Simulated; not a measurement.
A periodic model of liquid or glassy (it is in mid-quench) Si$_{30}$N$_{40}$Mo: The frame is taken from the quench, at a set temperature of 2392 K (mean kinetic temperature of the ramp that ends there 2675 K), run with the CHGNet potential and a short-range wall. N atoms were pushed apart under 1.9 Å during the dynamics, to hinder bonds among them. The volume is set by the preparation, not predicted. It is a model cell: composition and starting density were chosen by hand, and all elements were melted together. Formal charges leave 6 electrons over. Levels lie close to the Fermi energy in this frame, and no moments were tried. The stretch lasted under a few ps.

```
CELL_PARAMETERS angstrom
      9.30514     0.00000     0.00000
      0.00000     9.30514     0.00000
      0.00000     0.00000     9.30514
ATOMIC_POSITIONS crystal
  Si 0.76498 0.45196 0.29168
  Si 0.95253 0.25003 0.42495
  Si 0.79780 0.83361 0.86545
  Si 0.92907 0.97600 0.42550
  Si 0.48291 0.49240 0.53541
  Si 0.24217 0.77693 0.03437
  Si 0.66603 0.53910 0.83294
  Si 0.98023 0.53461 0.91715
  Si 0.61660 0.16364 0.38611
  Si 0.66895 0.72535 0.11132
  Si 0.45385 0.26086 0.66537
  Si 0.95468 0.44732 0.61916
  Si 0.19132 0.34169 0.64328
  Si 0.13128 0.69116 0.76290
  Si 0.21888 0.72277 0.43584
  Si 0.42439 0.99290 0.55203
  Si 0.16620 0.06940 0.84418
  Si 0.99747 0.23407 0.12138
  Si 0.96088 0.70559 0.48076
  Si 0.88295 0.01696 0.63435
  Si 0.45289 0.72798 0.79654
  Si 0.26383 0.43520 0.06649
  Si 0.52113 0.24815 0.06714
  Si 0.58247 0.02786 0.82509
  Si 0.95069 0.70115 0.18535
  Si 0.44351 0.88564 0.33659
  Si 0.25985 0.12336 0.16813
  Si 0.46130 0.61080 0.28717
  Si 0.69622 0.06602 0.12785
  Si 0.73489 0.26895 0.85614
  N  0.54654 0.76472 0.23256
  N  0.31473 0.88201 0.44884
  N  0.11360 0.71885 0.57520
  N  0.82811 0.12469 0.47830
  N  0.56353 0.30365 0.49447
  N  0.09486 0.11131 0.27093
  N  0.03364 0.69242 0.02588
  N  0.14295 0.10846 0.01257
  N  0.82461 0.39165 0.74089
  N  0.36052 0.43057 0.66559
  N  0.11176 0.88775 0.85003
  N  0.03291 0.14399 0.73321
  N  0.87851 0.53485 0.47953
  N  0.36090 0.60913 0.12770
  N  0.35387 0.60002 0.41308
  N  0.07359 0.09180 0.43919
  N  0.78389 0.57719 0.14946
  N  0.87762 0.31809 0.25391
  N  0.11247 0.49615 0.77682
  N  0.59704 0.53164 0.38775
  N  0.29697 0.68915 0.85991
  N  0.55935 0.08407 0.99963
  N  0.58110 0.37800 0.94146
  N  0.83938 0.82874 0.47793
  N  0.77800 0.87895 0.11756
  N  0.59776 0.56376 0.67536
  N  0.07235 0.36091 0.51114
  N  0.34787 0.28981 0.16484
  N  0.54268 0.02200 0.42645
  N  0.86893 0.14199 0.02486
  N  0.46272 0.91312 0.73306
  N  0.06950 0.39868 0.01711
  N  0.93343 0.69918 0.79273
  N  0.08937 0.80281 0.32042
  N  0.28929 0.90983 0.17033
  N  0.65133 0.21445 0.22057
  N  0.68048 0.69224 0.93216
  N  0.60106 0.18839 0.74063
  N  0.32482 0.13897 0.63501
  N  0.75642 0.96389 0.75688
  Mo 0.98748 0.93906 0.03408
```

Method: PBE, scalar-relativistic without spin-orbit coupling (plane waves to 420 eV, PAW). Sampling: the zone centre alone; Fermi-Dirac width 0.1 eV; no spin polarisation. One k-point is coarse where levels lie close to the Fermi energy, as here: forces can move by some tenths of an eV/Å on a denser mesh.

Task: What static pressure (without the ions' kinetic part) does the frame have on this sampling and cutoff?

Result: 34.4 kbar

Task: Predict the force on each atom.

Result: 
| atom | Fx | Fy | Fz |
|---|---|---|---|
| Si1 | -1.42 | 4.42 | 2.94 |
| Si2 | 2.25 | -0.79 | -2.30 |
| Si3 | 5.49 | -3.73 | 0.98 |
| Si4 | 2.67 | -2.69 | -5.11 |
| Si5 | 2.38 | -0.94 | -1.55 |
| Si6 | 0.37 | -0.85 | 0.85 |
| Si7 | 1.08 | -3.69 | 0.50 |
| Si8 | 0.09 | 0.52 | -1.12 |
| Si9 | 3.03 | 7.87 | 3.82 |
| Si10 | 1.91 | 0.37 | 1.72 |
| Si11 | 2.28 | 1.41 | -2.91 |
| Si12 | -1.67 | 2.77 | 2.50 |
| Si13 | 1.40 | -1.09 | 2.91 |
| Si14 | -2.35 | 2.02 | -1.06 |
| Si15 | 1.23 | 1.57 | -1.34 |
| Si16 | -4.95 | 0.35 | 6.60 |
| Si17 | -2.16 | -0.93 | -5.11 |
| Si18 | 0.15 | 1.13 | -0.43 |
| Si19 | -0.99 | -2.88 | -0.84 |
| Si20 | 0.89 | 2.92 | 6.34 |
| Si21 | 3.16 | 0.99 | -2.45 |
| Si22 | -0.16 | 1.48 | 0.31 |
| Si23 | -0.99 | 4.03 | 1.30 |
| Si24 | 0.32 | -0.48 | -2.71 |
| Si25 | 0.60 | 0.88 | 2.07 |
| Si26 | 1.93 | 0.15 | -8.59 |
| Si27 | -2.26 | -4.43 | -0.07 |
| Si28 | 3.62 | -1.54 | -4.91 |
| Si29 | 4.85 | -2.51 | -3.10 |
| Si30 | 0.51 | 0.70 | -1.19 |
| N31 | -1.28 | 2.25 | 1.95 |
| N32 | 0.34 | 0.39 | 3.81 |
| N33 | 0.93 | -0.75 | 3.51 |
| N34 | -5.39 | 0.99 | 0.44 |
| N35 | -2.85 | -1.00 | 1.80 |
| N36 | 0.67 | 1.56 | -1.31 |
| N37 | 3.02 | -0.28 | 1.81 |
| N38 | 0.36 | 2.11 | 4.21 |
| N39 | -1.49 | 0.07 | 2.89 |
| N40 | -0.82 | -2.56 | -0.49 |
| N41 | 1.61 | 0.05 | 1.36 |
| N42 | -0.32 | -0.14 | -0.82 |
| N43 | -0.48 | 1.51 | -1.42 |
| N44 | -3.07 | -2.41 | -2.47 |
| N45 | -4.47 | -0.48 | 6.17 |
| N46 | 1.22 | 1.33 | -3.19 |
| N47 | 1.33 | 1.05 | 1.86 |
| N48 | 3.64 | -0.89 | 2.84 |
| N49 | -2.30 | -0.92 | -3.24 |
| N50 | 2.05 | -0.64 | -3.95 |
| N51 | -1.28 | 0.14 | 1.43 |
| N52 | 0.00 | -1.84 | 0.59 |
| N53 | 2.33 | 0.18 | 0.41 |
| N54 | -2.34 | 2.84 | -0.05 |
| N55 | -0.95 | 1.99 | -0.02 |
| N56 | -3.06 | 2.94 | -0.62 |
| N57 | 0.65 | -0.40 | -0.35 |
| N58 | 1.45 | -0.99 | -1.83 |
| N59 | -1.80 | -6.40 | -0.99 |
| N60 | -3.15 | -1.12 | 0.23 |
| N61 | 0.61 | -1.26 | 0.16 |
| N62 | 1.44 | -1.26 | 3.14 |
| N63 | -2.08 | -1.56 | -0.51 |
| N64 | -3.18 | -4.04 | -0.71 |
| N65 | 2.24 | 1.84 | -0.44 |
| N66 | -2.90 | 0.18 | -1.95 |
| N67 | -2.14 | 1.71 | -2.18 |
| N68 | 0.83 | -0.77 | 1.48 |
| N69 | -0.52 | -0.40 | 0.12 |
| N70 | -2.24 | 0.86 | 0.14 |
| Mo71 | 0.10 | -0.90 | -1.79 |
(forces in eV/Å)
